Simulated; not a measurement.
A run: KTaO3 with a change (tensor shear ε_xz = +3.87 %); plane-wave PAW DFT at the r2SCAN level (500 eV), spin-orbit coupling left out, earlier PAW set.

Input:

Input:
```yaml
crystal:
  lattice:
    - [3.9892791152, 0, 0.1543851018]
    - [0, 3.9892791152, 0]
    - [0.1543851018, 0, 3.9892791152]
  atoms:
    - { symbol: K, position: [0, 0, 0] }
    - { symbol: Ta, position: [0.5, 0.5, 0.5] }
    - { symbol: O, position: [0, 0.5, 0.5] }
    - { symbol: O, position: [0.5, 0.5, 0] }
    - { symbol: O, position: [0.5, 0, 0.5] }
basis: { ecutwfc: 500, ecutrho_ratio: 4, xc_grid: 4, fft_grid_basis: typed }
kpoints: { mp_grid: { grid: [8, 8, 8] } }
hamiltonian:
  xc: r2scan
  dispersion: none
  pseudopotentials: { paw: { folder: ./paw }, kind: paw }
scf: { occupations: { method: fermi_dirac, width: 0.05 }, convergence: { dr2_threshold: 0.0000000005 } }
relax: { f_tol: 0.005, max_steps: 50 }
output: { forces: true, stress: true }
checkpoint: { write: state.ck, write_every: 1000 }
```

Output (explanatory and most iteration lines left out):

```
Relaxation: its limit of steps is 50 (relax.max_steps)
Pseudopotential: K, paw, valence charge 9
Pseudopotential: Ta, paw, valence charge 13
Pseudopotential: O, paw, valence charge 6
Crystal: 5 atoms, lattice volume = 63.392 Å³
Basis set: ecut = 500 eV, 1625 PW (Γ), exchange–correlation on 120×120×120 points (64 copies of the dense FFT grid, shifted against one another)
Bands: 25, of which v1, the nominal top of the filled ones, is band 20 counted from 1 (19 counted from 0)
Symmetry: 8 space group operations
Space group: Cmmm (ITA 65), of the structure as read, at distance tolerance 4.0e-5 Å
k-points: 105 of 512
Functional: x = r2scan, c = r2scan; τ floored in thin density (d = 2e-4 eV/Å³)
SCF iter   1: F=—  HF=-13200.250677 eV  |F-HF|=—  |Δ(HF+E_count)|=         —  Δρ=5.96e-2  dr2=2.24e0  dr2_τ=3.68e-1  ethr=3.10e-3  ⟨swp⟩=7.0  Hψ=13372  notcnv=0
SCF iter   2: F=—  HF=-13200.139722 eV  |F-HF|=—  |Δ(HF+E_count)|=   1.11e-1  Δρ=3.28e-2  dr2=5.32e-1  dr2_τ=7.19e-2  ethr=3.10e-3  ⟨swp⟩=2.0  Hψ=5170  notcnv=0  defer=105
SCF 1 converged in 10 iterations: F = -13200.158220 eV  dr2 = 1.01e-10
relax step   1: F+E_penalty+E_count = -13200.15822026 eV  Δ(F+E_penalty+E_count) = +0.000e0 eV  max|allowed force component| = 1.505e-28 eV/Å  Δτ_max = 0.0000 Å  (10 SCF iters, accepted)
Crystal: 5 atoms, lattice volume = 63.392 Å³
SCF iter   1: F=—  HF=-13200.158220 eV  |F-HF|=—  |Δ(HF+E_count)|=         —  Δρ=4.33e-7  dr2=1.01e-10  dr2_τ=8.03e-12  ethr=1.00e-12  ⟨swp⟩=1.0  Hψ=12231  notcnv=0  defer=92
SCF iter   2: F=-13200.158220 eV  HF=-13200.158220 eV  |F-HF|=2.36e-11  |Δ(HF+E_count)|=  1.82e-11  Δρ=2.39e-7  dr2=1.79e-11  dr2_τ=5.01e-12  ethr=1.00e-12  ⟨swp⟩=4.0  Hψ=7515  notcnv=0
SCF 2 converged in 2 iterations: F = -13200.158220 eV  dr2 = 1.79e-11
SCF converged after 2 iterations
Free energy (F): -13200.158220 eV
Internal energy: -13200.158220 eV  (E = F + TS)
E sigma→0 (E₀):  -13200.158220 eV
Fermi energy:    9.689051 eV
--- Forces (eV/Å), atoms counted from 1 ---
  atom   1  K      0.00000000    -0.00000000     0.00000000
  atom   2  Ta    -0.00000000     0.00000000     0.00000000
  atom   3  O     -0.00000000    -0.00000000     0.00000000
  atom   4  O      0.00000000     0.00000000    -0.00000000
  atom   5  O     -0.00000000     0.00000000     0.00000000
--- Stress (GPa, compression-positive) ---
        0.299406       0.000000      -8.463660
        0.000000       0.182977       0.000000
       -8.463660       0.000000       0.299406
  P = ⅓ Tr σ = 0.2606 GPa (2.606 kbar)
--- Relaxed structure (1 steps of the walk, 1 accepted, 0 SCFs on fresh bases) ---
  atoms:
    - { symbol: K, position: [0.0, 0.0, 0.0] }
    - { symbol: Ta, position: [0.5000000000000001, 0.4999999999999999, 0.5000000000000001] }
    - { symbol: O, position: [0.0, 0.4999999999999999, 0.5] }
    - { symbol: O, position: [0.5, 0.4999999999999999, 0.0] }
    - { symbol: O, position: [0.5000000000000001, 0.0, 0.5000000000000001] }
```

With Ta present, leaving out spin-orbit coupling can change the band edges. The cells carry an imposed strain or load. No phonon test of stability was made. The cell was made from KTaO$_{3}$ in the cubic perovskite structure (space group Pm-3m, No. 221) by this change: tensor shear ε_xz = +3.87 %.
